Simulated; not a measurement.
**By hand: reaction energy**

Subject: the reaction energy. Reaction: GaP (zinc blende) + 1/4 As4 (gas) → GaAs (zinc blende) + 1/4 P4 (gas). A negative value means that the right-hand side lies lower.

GaAs (zinc blende, F-43m), 2 atoms in the cell. Conventional cell: a = b = c = 5.7461 Å, α = β = γ = 90.00°.

GaP (zinc blende, F-43m), 2 atoms in the cell. Conventional cell: a = b = c = 5.506 Å, α = β = γ = 90.00°.

Method: PAW, neutral cells at 0 K with nuclei at rest, on structures from PBE. The program runs with its PAW set soft_1. Other levels take these structures. The lattices are those relaxed with PBE, so at other levels the solids can be strained, which adds to the spread. A dispersion term (D3(BJ), or D4 for r2SCAN) was computed beside these levels and is taken off wherever the name lacks it.

Total energies of the cells in eV, at zero smearing width. They compare only within one column; the weights balance every element.

```tsv
cell	atoms	weight	r2SCAN	PBE+D3(BJ)
GaAs (zinc blende)	2	+4	-8655.75525	-8640.48861
GaP (zinc blende)	2	−4	-4550.48212	-4540.17721
P4 (gas)	4	+1	-3035.85321	-3022.38601
As4 (gas)	4	−1	-19457.41301	-19424.11359
```

r2SCAN: 4 × (-8655.75525) − 4 × (-4550.48212) + (-3035.85321) − (-19457.41301) = 0.467 eV; dividing by 4 gives 0.12 eV.

PBE+D3(BJ): 4 × (-8640.48861) − 4 × (-4540.17721) + (-3022.38601) − (-19424.11359) = 0.482 eV; dividing by 4 gives 0.12 eV.

What follows from the r2SCAN value: Per mole of the reaction as written, 0.117 eV × 96.485 = 11.3 kJ.
